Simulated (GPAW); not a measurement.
## A self-consistent single point of TiCrB4 (P6/mmm, 6 atoms in the cell) with GPAW

Level of theory: LDA (Perdew-Wang 92), GPAW PAW datasets LDA (gpaw-data 1.0.1) (plane waves; GPAW).

This input was run:

```python
from ase import Atoms
from ase.units import GPa
from gpaw import GPAW

atoms = Atoms(['Ti', 'Cr', 'B', 'B', 'B', 'B'],
              cell=[[3.016330, 0.000000, 0.000000],
                    [-1.508165, 2.612218, 0.000000],
                    [0.000000, 0.000000, 6.131630]],
              scaled_positions=[[0.000000, 0.000000, 0.500000],
                                [0.000000, 0.000000, 0.000000],
                                [0.333333, 0.666667, 0.759590],
                                [0.666667, 0.333333, 0.240410],
                                [0.666667, 0.333333, 0.759590],
                                [0.333333, 0.666667, 0.240410]],
              pbc=True)

calc = GPAW(mode={'name': 'pw', 'ecut': 950},
            xc='LDA',
            kpts={'size': (10, 10, 5), 'gamma': True},
            occupations={'name': 'methfessel-paxton', 'width': 0.136, 'order': 0},
            nbands=-10,
            convergence={'forces': 0.001},
            symmetry={'symmorphic': False, 'tolerance': 0.0005},
            maxiter=120)

atoms.calc = calc

energy = atoms.get_potential_energy()
print('Energy (eV):', round(energy, 6))
forces = atoms.get_forces()
print('Forces (eV/Ang):')
print(forces.round(5))
stress = atoms.get_stress()
print('Stress (GPa, Voigt):', (stress / GPa).round(4))
```

Output (repeated stretches shortened):

```
Input parameters:
  convergence: {forces: 0.001}
  kpts: {gamma: True,
         size: (10, 10, 5)}
  maxiter: 120
  mode: {ecut: 950,
         name: pw}
  nbands: -10
  occupations: {name: methfessel-paxton,
                order: 0,
                width: 0.136}
  symmetry: {symmorphic: False,
             tolerance: 0.0005}

species:
  Ti:
    name: Titanium
    Z: 22.0
    valence: 12
    core: 10
    charge: 0.0
    file: Ti.LDA.gz

    # Using partial waves for Ti as LCAO basis

  Cr:
    name: Chromium
    Z: 24.0
    valence: 6
    core: 18
    charge: 0.0
    file: Cr.LDA.gz

    # Using partial waves for Cr as LCAO basis

  B:
    name: Boron
    Z: 5.0
    valence: 3
    core: 2
    charge: 0.0
    file: B.LDA.gz

    # Using partial waves for B as LCAO basis

Reference energy: -54351.089557  # eV

Spin-paired calculation

Convergence criteria:
 Maximum [total energy] change in last 3 cyles: 0.0005 eV / valence electron
 Maximum integral of absolute [dens]ity change: 0.0001 electrons / valence electron
 Maximum integral of absolute [eigenst]ate change: 4e-08 eV^2 / valence electron
 Maximum change in the atomic [forces] across last 2 cycles: 0.001 eV/Ang OR
Maximum error relative to the maximum force is below inf
 Maximum number of scf [iter]ations: 120

Symmetries present (total): 24
Symmetries with fractional translations: 0
500 k-points: 10 x 10 x 5 Monkhorst-Pack grid + [1/20,1/20,0.000000]
42 k-points in the irreducible part of the Brillouin zone
       k-points in crystal coordinates                weights
   0:     0.00000000    0.00000000    0.00000000          1/500
   1:     0.00000000    0.00000000    0.20000000          2/500
   2:     0.00000000    0.00000000    0.40000000          2/500
   [... 7 lines left out ...]
          ...
  41:     0.50000000    0.50000000    0.40000000          6/500

Wave functions: Plane wave expansion
  Cutoff energy: 950.000 eV
  Number of coefficients (min, max): 3192, 3240
  Pulay-stress correction: 0.000000 eV/Ang^3 (de/decut=0.000000)

Occupation numbers: Methfessel-Paxton:
  width: 0.1360  # eV
  order: 0

Eigensolver

Densities:
  Coarse grid: 24*24*45 grid
  Fine grid: 48*48*90 grid
  Total Charge: 0.000000

Density mixing:
  Method: separate
  Backend: pulay
  Linear mixing parameter: 0.05
  old densities: 5
  Damping of long wavelength oscillations: 50

Hamiltonian:
  XC and Coulomb potentials evaluated on a 48*48*90 grid
  External potential:
    NoExternalPotential

Number of atoms: 6
Number of atomic orbitals: 38
Number of bands in calculation: 25
Number of valence electrons: 30
Bands to converge: occupied

Density initialized from atomic densities
  25 bands from LCAO basis set

Atomic positions and initial magnetic moments

Positions:
   0 Ti     0.000000    0.000000    3.065815    ( 0.0000,  0.0000,  0.0000)
   1 Cr     0.000000    0.000000    0.000000    ( 0.0000,  0.0000,  0.0000)
   2 B     -0.000002    1.741480    4.657525    ( 0.0000,  0.0000,  0.0000)
   3 B      1.508167    0.870738    1.474105    ( 0.0000,  0.0000,  0.0000)
   4 B      1.508167    0.870738    4.657525    ( 0.0000,  0.0000,  0.0000)
   5 B     -0.000002    1.741480    1.474105    ( 0.0000,  0.0000,  0.0000)

Unit cell:
           periodic     x           y           z      points  spacing
  1. axis:    yes    3.016330    0.000000    0.000000    24     0.1088
  2. axis:    yes   -1.508165    2.612218    0.000000    24     0.1088
  3. axis:    yes    0.000000    0.000000    6.131630    45     0.1363

  Lengths:   3.016330   3.016330   6.131630
  Angles:   90.000000  90.000000 120.000004

Effective grid spacing dv^(1/3) = 0.1231

     iter     time        total  log10-change:
                         energy   eigst   dens  force
iter:   1 --:--:--   -63.150974
iter:   2 --:--:--   -57.232053   -0.53  -0.85
iter:   3 --:--:--   -53.950900   -0.21  -0.93
iter:   4 --:--:--   -52.447463   -0.33  -1.10
iter:   5 --:--:--   -52.424257   -0.66  -1.48
iter:   6 --:--:--   -52.584204   -1.63  -1.64
iter:   7 --:--:--   -52.440512   -1.62  -1.56
iter:   8 --:--:--   -52.424087   -2.23  -2.15
iter:   9 --:--:--   -52.428723   -2.78  -2.37
iter:  10 --:--:--   -52.420335c  -2.52  -2.33
iter:  11 --:--:--   -52.420067c  -3.13  -2.51
iter:  12 --:--:--   -52.420678c  -3.35  -2.72
iter:  13 --:--:--   -52.420862c  -3.72  -2.93
iter:  14 --:--:--   -52.420885c  -3.73  -2.90
iter:  15 --:--:--   -52.420833c  -3.83  -2.97
   [... 5 lines left out ...]
iter:  21 --:--:--   -52.420930c  -5.11  -3.84
iter:  22 --:--:--   -52.420931c  -5.34  -3.86
iter:  23 --:--:--   -52.420932c  -5.50  -3.89
iter:  24 --:--:--   -52.420918c  -5.54  -3.91
iter:  25 --:--:--   -52.420921c  -5.91  -3.97
iter:  26 --:--:--   -52.420918c  -5.99  -4.02c
iter:  27 --:--:--   -52.420918c  -6.27  -4.07c
iter:  28 --:--:--   -52.420918c  -6.34  -4.21c
iter:  29 --:--:--   -52.420921c  -6.65  -4.53c
iter:  30 --:--:--   -52.420921c  -6.88  -4.89c
iter:  31 --:--:--   -52.420922c  -6.94  -4.99c
iter:  32 --:--:--   -52.420922c  -7.19  -5.07c
iter:  33 --:--:--   -52.420922c  -7.34  -5.19c
iter:  34 --:--:--   -52.420921c  -7.47c -5.27c
iter:  35 --:--:--   -52.420921c  -7.62c -5.28c -3.42c

Converged after 35 iterations.

Dipole moment: (0.000000, -0.000000, -0.000000) |e|*Ang

Energy contributions relative to reference atoms: (reference = -54351.089557)

Kinetic:        +18.168351
Potential:      -18.843002
External:        +0.000000
XC:             -51.902043
Entropy (-ST):   -0.034355
Local:           +0.172951
SIC:             +0.000000
--------------------------
Free energy:    -52.438098
Extrapolated:   -52.420921

Showing only first 2 kpts
 Kpt  Band  Eigenvalues  Occupancy
  0    13     10.85367    2.00000
  0    14     10.85375    2.00000
  0    15     11.25898    2.00000
  0    16     11.25899    2.00000

  1    13     10.21050    2.00000
  1    14     10.30363    2.00000
  1    15     12.04324    0.00663
  1    16     12.04327    0.00662

Fermi level: 11.78214

No gap
No difference between direct/indirect transitions
Energy (eV): -52.420921

Forces in eV/Ang:
  0 Ti    0.00000    0.00000    0.00000
  1 Cr    0.00000    0.00000    0.00000
  2 B     0.00000   -0.00000    0.03007
  3 B     0.00000    0.00000   -0.03007
  4 B     0.00000    0.00000    0.03007
  5 B     0.00000   -0.00000   -0.03007

Stress tensor:
     0.083383     0.000000     0.000000
     0.000000     0.083383     0.000000
     0.000000     0.000000     0.085484
Stress (GPa, Voigt): [13.3594 13.3595 13.696   0.      0.      0.    ]
```

The run converged in 35 iterations. GPAW prints stress with tension positive.

The starting cell comes from a database of computed structures (which also holds hypothetical and non-ambient phases and stackings), without a prior relaxation at this level. Spin polarisation is off.

Cost on one core of a shared machine: roughly 2 min.
